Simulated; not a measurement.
A periodic model of liquid or glassy (it is in mid-quench) B$_{24}$O$_{36}$: The frame is taken from the quench, at a set temperature of 1595 K (mean kinetic temperature of the ramp that ends there 1824 K), run with the CHGNet potential and a short-range wall. O atoms were pushed apart under 1.9 Å during the dynamics, to hinder bonds among them. The volume is set by the preparation, not predicted. It is a model cell: composition and starting density were chosen by hand, and all elements were melted together. The stretch lasted under a few ps.

```xyz
60
Lattice="8.6545 0.0000 0.0000 0.0000 8.6545 0.0000 0.0000 0.0000 8.6545" Properties=species:S:1:pos:R:3 pbc="T T T"
B      8.2055     3.2827     5.6508
B      2.5580     0.5219     4.3262
B      3.0646     1.0306     8.3097
B      0.2534     1.4920     7.1633
B      8.4064     7.5154     2.7166
B      3.9291     3.8899     4.4341
B      5.5676     0.5095     7.9938
B      3.9331     2.5119     2.4604
B      3.0624     2.2499     6.0165
B      8.5565     5.0989     3.2702
B      0.7899     4.4936     0.7489
B      1.3398     8.3710     8.2450
B      0.9765     6.0924     7.5101
B      6.2993     6.8580     6.6618
B      5.8932     2.7483     3.6480
B      5.2500     5.0214     0.4668
B      7.3102     1.6433     0.7551
B      2.2375     8.0520     2.0531
B      7.4927     4.7978     7.8097
B      3.1496     3.7605     0.4837
B      4.7627     6.5987     5.0936
B      7.6614     1.3251     3.1261
B      2.2419     6.8703     5.4925
B      4.3274     6.5130     2.4279
O      7.8313     0.0655     3.3069
O      2.0436     0.5373     0.4454
O      6.5806     4.3742     0.2337
O      0.5331     4.5034     2.1894
O      3.0986     6.8973     2.0430
O      2.5825     0.5256     2.9782
O      1.6097     6.9790     8.4224
O      8.0945     1.9302     8.2323
O      3.1544     3.2635     3.4328
O      7.7152     2.0138     1.9724
O      8.5731     4.0612     4.3859
O      3.4816     6.4486     5.7378
O      0.4612     2.2264     6.0603
O      7.5938     3.8515     6.6656
O      3.4257     1.1227     5.2770
O      1.9956     4.2308     0.2576
O      3.4426     3.5509     5.7195
O      6.0466     8.3298     7.0198
O      1.8801     8.0810     4.8467
O      5.3856     6.0490     1.3609
O      8.1712     6.4405     3.4579
O      6.8306     2.0206     4.2007
O      4.2379     0.2360     8.2472
O      6.0903     6.3376     5.5058
O      5.3171     3.7859     4.2599
O      4.1897     4.4042     8.6266
O      0.8142     7.5896     1.7285
O      2.7633     2.0263     7.3522
O      1.1667     6.1214     6.2314
O      3.6751     2.6358     1.1902
O      7.1276     6.1429     7.4992
O      0.6153     0.0728     7.2366
O      4.6402     6.3234     3.7802
O      0.2473     5.1776     8.1535
O      5.2051     1.9085     2.7490
O      6.0312     1.1061     0.4880
```

Level of theory: PBE-D3(BJ), scalar-relativistic without spin-orbit coupling (plane waves to 420 eV, PAW). Sampling: one k-point at (1/4, 1/4, 1/4); Fermi-Dirac width 0.1 eV; no spin polarisation.

Task: What static pressure (without the ions' kinetic part) does the frame have on this sampling and cutoff?

Result: -1.61 GPa

Task: Give the forces on the atoms.

Result: 
```csv
atom,Fx,Fy,Fz
B1,1.98,2.65,-1.26
B2,1.31,-2.28,1.49
B3,3.51,-0.15,-1.65
B4,-2.18,-1.19,1.70
B5,2.72,3.20,-0.07
B6,0.18,-5.05,0.08
B7,-0.83,-2.85,1.01
B8,1.30,0.04,2.58
B9,1.80,0.40,0.73
B10,0.25,-2.81,3.16
B11,-0.11,2.35,2.26
B12,0.71,-4.78,1.26
B13,2.68,3.45,1.34
B14,3.70,2.96,5.69
B15,-2.74,-2.10,-0.32
B16,4.75,-0.86,0.59
B17,-0.56,-0.03,-3.91
B18,-1.76,-0.83,0.85
B19,-3.01,-0.28,-1.45
B20,4.25,-2.52,1.17
B21,-0.53,-2.14,-0.90
B22,-3.35,2.41,1.75
B23,-3.05,1.85,1.50
B24,2.14,-1.23,-0.90
O25,1.31,-4.21,-0.39
O26,0.52,0.31,1.28
O27,-0.35,0.36,-0.84
O28,-0.10,0.56,-4.40
O29,-0.60,2.28,-0.37
O30,-0.10,-0.31,-2.20
O31,-0.14,0.63,-2.87
O32,0.89,-0.59,0.84
O33,1.31,0.76,-1.10
O34,1.18,0.43,-0.41
O35,-0.63,0.99,-0.66
O36,2.83,0.32,0.38
O37,-0.30,-0.08,-1.87
O38,-1.47,1.13,0.70
O39,-1.72,0.92,-1.75
O40,-2.80,-0.51,0.60
O41,-0.45,0.69,-0.31
O42,1.26,-1.87,-1.03
O43,-0.17,-2.68,0.94
O44,-3.12,1.15,2.96
O45,-0.33,-3.06,-0.16
O46,5.60,-1.34,0.44
O47,-3.85,1.90,-0.31
O48,-4.27,0.60,-2.80
O49,-0.70,2.53,0.79
O50,0.40,1.67,-1.33
O51,-0.69,1.26,4.21
O52,-0.04,-0.55,1.53
O53,1.90,0.92,-3.99
O54,-2.68,0.09,-2.74
O55,-2.22,2.88,-0.88
O56,-1.51,3.34,-1.80
O57,-0.13,0.83,-3.69
O58,-2.15,-4.64,4.69
O59,-2.96,2.24,0.11
O60,3.11,0.87,-0.28
```
(forces in eV/Å)
